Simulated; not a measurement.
1T (CdI2-type) NiTe2 (model structure)

All values below come from PBE (PAW).

Cell: relaxed at this level.

```yaml
interlayer_binding_energy: 17.9 meV/Å²
layer_repeat_distance: 5.352 Å
```

Note: the relaxation could raise the start's symmetry but not lower it, so the cell can be a saddle point.

Spin–orbit coupling is not included.

The computed numbers hold no vibrational or temperature effects.

Cost on a shared machine: around 2.6 core-minutes (rough).

A model structure was made by putting elements into a prototype or built by hand; it is no filed structure, need not be a known phase, and can be a saddle point held by its symmetry.
